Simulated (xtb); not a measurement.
xtb 6.7.1, GFN2-xTB: Ni(NMe2)(hfac)(NH3)2, charge 0, multiplicity 3, 32 atoms. The geometry is a generated start, not checked to be a minimum at this level.

| Property | Value |
|---|---|
| method | GFN2-xTB |
| --acc | 1 (default) |
| --etemp (K) | 300 (default) |
| detailed input (--input) | none: ANC optimiser, Lindh (1995) Hessian, microcycle=20, maxdispl=1.0, hlow=0.01 (default) |
| basis functions | 95 |
| valence electrons | 120 |

Charge 0 and multiplicity 3 are set for this test and not shown to be the ground state. GFN-xTB has no spin term: --uhf 2 sets the occupations alone.

The structure is relaxed from this start with --opt LEVEL for the levels crude, sloppy, loose, lax, normal, tight, vtight, extreme, once each. Up to the end of the extreme run atoms move by at most 1.2 Å along an axis.

Which level is enough to come within 1 meV of the tightest end point?

normal: 54 cycles against 87, ending 0.50 meV above.

```tsv
level	cycles	energy above the extreme run (meV)	gradient norm (eV/Å)
crude	1	40	0.19
sloppy	1	40	0.19
loose	1	40	0.19
lax	4	37	0.11
normal	54	0.50	0.048
tight	61	0.20	0.033
vtight	73	0.021	0.0081
extreme	87	—	0.0025
```
